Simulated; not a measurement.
Output of an unnamed-code run (abridged):

```
WARN output.stress: scf.convergence.dr2_threshold = 1e-7 eV (the SCF's general default) is looser than the 3e-10 eV advised for a printed stress (1e-10 eV for …
WARN output.stress: scf.exx.energy_threshold = 1e-6 eV is looser than the 3e-8 eV advised for a stress under a hybrid functional (1e-8 eV for each atom of the …
WARN dft: RAYON_NUM_THREADS=1 ignored (pool sized by the plan → 1); use --threads N
Pseudopotentials: kind: paw
Pseudopotential: Cd, paw, valence charge 20
Pseudopotential: F, paw, valence charge 7
Crystal: 3 atoms, lattice volume = 41.285 Å³
Basis set: ecut = 420 eV, 869 PW (Γ), exchange–correlation on 54×54×54 points (8 copies of the dense FFT grid, shifted against one another)
Bands: 21, of which v1, the nominal top of the filled ones, is band 17 counted from 1 (16 counted from 0)
Symmetry: 48 space group operations
Space group: Fm-3m (ITA 225), of the structure as read, at distance tolerance 3.5e-5 Å
k-points: 20 of 343
PAW frozen core: Cd, regenerated for the run's functional, and the local potential with it
PAW frozen core: F, regenerated for the run's functional, and the local potential with it
Initial density: superposition of atomic densities (neutral atoms: chi_scale 0, normalization atom), corrected by the library's trained network
Initial wavefunctions: pseudopotential atomic-orbital guess
Eigensolver: davidson
Functional: x = pbe(κ = 0.804, μ = 0.2195149727645171), c = pbe(β = 0.06672455060314922), warm-up for x = 0.75 pbe(κ = 0.804, μ = 0.2195149727645171) + 0.25 exact, c = pbe(β = 0.06672455060314922)
   [... inner SCF lines left out ...]
SCF 1 stopped early in 2 iterations: F = -9872.167827 eV  dr2 = 7.13e-6
Functional: x = 0.75 pbe(κ = 0.804, μ = 0.2195149727645171) + 0.25 exact, c = pbe(β = 0.06672455060314922)
Exchange kernel: α = 0.2500, full range, Wigner–Seitz truncation, v(0) = 20291.1203 eV·Å³, q-mesh 7×7×7, nearest image of the exchange supercell L = 27.16 Å, …
SCF 2 stopped early in 6 iterations: F = -9875.144741 eV  dr2 = 1.17e-6
hybrid outer 1: dexx = +2.067e-2 eV, tail = 4.73e-5 eV
Exchange kernel: α = 0.2500, full range, Wigner–Seitz truncation, v(0) = 20291.1203 eV·Å³, q-mesh 7×7×7, nearest image of the exchange supercell L = 27.16 Å, …
SCF 3 converged in 4 iterations: F = -9875.145114 eV  dr2 = 9.41e-9
hybrid outer 2: dexx = +6.761e-7 eV, tail = 5.60e-8 eV, Δε = 3.26e-3 eV (about 1.35e-4 eV left of the loop's levels)
hybrid SCF converged: 2 outer / 10 inner (+2 warm-up), last move |dexx| = 6.76e-7 eV, tail = 5.60e-8 eV
Stability not checked (fock_operator)
Free energy (F): -9875.145114 eV
Frozen-core exchange: fock
Harris-Foulkes:  -9875.145114 eV  (|F-HF|=8.04e-9)
Internal energy: -9875.145114 eV  (E = F + TS)
E sigma→0 (E₀):  -9875.145114 eV
Fermi energy:    6.539534 eV
--- Per-component energies (eV) ---
  E_band       = -611.019582
  E_kinetic    = 921.675648
  E_local      = -4350.233650  (includes V_loc(G=0)·N_el)
  E_nonlocal   = 182.172857
  E_hartree    = 1924.958321
  E_xc         = -258.016155
  E_vxc        = -326.705309  (∫ρ·V_xc dr)
  E_exx        = -155.944191  (= α·E_x^exact, valence–valence)
  E_paw        = -4413.265037  (= ΣΔE_a)
  E_vpaw       = -575.968886  (= ΣTr[D̂ρ^β])
  E_aug_tail   = 0.004083  (compensation charges beyond the density's cutoff)
  E_ewald      = -3725.829134
  E_core_change = -0.667857  (= ΣΔE_core)
  E_smearing   = -0.000000  (= −TS)
  E_closure    = 0.000001  (closes the sum)
  Σ components = -9875.145114   (vs F -9875.145114, Δ=0.00e0)
--- Forces (eV/Å), atoms counted from 1 ---
  atom   1  Cd    -0.00000000     0.00000000     0.00000000
   [... zero for the other atoms too ...]
  max |Σ_I F_I| component: 4.63e-18 eV/Å
--- Stress (GPa, compression-positive) ---
       -3.829823      -0.000000       0.000000
       -0.000000      -3.829823      -0.000000
        0.000000      -0.000000      -3.829823
  P = ⅓ Tr σ = -3.8298 GPa (-38.298 kbar)
  The stress holds the Pulay correction. Without it, at fixed plane waves, as pw.x and ABINIT print it: P = -4.2624 GPa
--- Band table (eV; the first three rows and the last of 20) ---
  k-point 0: bands = ["-99.0967", "-58.8722", "-58.8722", "-58.8722", "-18.4715", "-17.4821", "-2.2618", "-2.2618", "-2.2618", "-1.2059", "-1.2059", "2.8234", "2.8234", "2.8234", "3.0495", "3.0495", "3.0495", "9.4403", "19.1535", "19.1535", "19.1535"]
  k-point 1: bands = ["-99.0967", "-58.8725", "-58.8722", "-58.8722", "-18.4137", "-17.5326", "-2.1946", "-2.1946", "-2.0676", "-1.2216", "-1.2216", "2.2536", "2.6454", "2.6454", "2.9829", "3.1108", "3.1108", "10.1247", "18.2579", "19.4500", "19.4500"]
  k-point 2: bands = ["-99.0967", "-58.8733", "-58.8724", "-58.8724", "-18.2612", "-17.6667", "-2.0555", "-2.0555", "-1.5788", "-1.2233", "-1.2233", "1.5057", "2.2973", "2.2973", "2.4020", "3.1750", "3.1750", "11.6765", "16.9127", "20.1808", "20.1808"]
  k-point 19: bands = ["-99.0966", "-58.8736", "-58.8734", "-58.8729", "-17.9496", "-17.9247", "-1.6934", "-1.5306", "-1.3165", "-1.2859", "-1.2277", "0.3151", "1.1428", "1.9068", "2.4554", "3.2049", "3.6386", "14.4271", "17.3981", "17.7409", "19.2941"]
```

The structure:

```
CELL_PARAMETERS angstrom
      0.00000     2.74319     2.74319
      2.74319     0.00000     2.74319
      2.74319     2.74319     0.00000
ATOMIC_POSITIONS crystal
  Cd 0.00000 0.00000 0.00000
  F  0.25000 0.25000 0.25000
  F  0.75000 0.75000 0.75000
```

### Question
Write an input that gives this output.

### Answer
Other spellings and defaults could give the same log, and not every line can be read from it. The input that was run (DFT, PBE0, plane waves, default PAW files made with PBE):

Unnamed-code input:
```yaml
crystal:
  lattice:
    - [0.00000000, 2.74318800, 2.74318800]
    - [2.74318800, 0.00000000, 2.74318800]
    - [2.74318800, 2.74318800, 0.00000000]
  atoms:
    - { symbol: Cd, position_ang: [0.00000000, 0.00000000, 0.00000000] }
    - { symbol: F, position_ang: [1.37159400, 1.37159400, 1.37159400] }
    - { symbol: F, position_ang: [4.11478200, 4.11478200, 4.11478200] }
basis:
  ecutwfc: 420.0
kpoints:
  mp_grid: { grid: [7, 7, 7] }
hamiltonian:
  xc: pbe0
  pseudopotentials: { kind: paw }
scf:
  occupations: { method: gaussian, width: 0.01 }
output:
  forces: true
  eigenvalues: true
  stress: true
```

The starting cell comes from a database of computed structures (which also holds hypothetical and non-ambient phases and stackings), without a prior relaxation at this level. Its lattice was rescaled by a random factor within 2.5 % of one. With a pressure of about -4 GPa the cell is away from its equilibrium volume at this level. The unnamed code's pressure includes its estimate of the finite-basis (Pulay) stress. Another mesh or the band path of this cell gives a smaller gap, so this value is not converged in the mesh.

The unnamed code is an electronic-structure program.
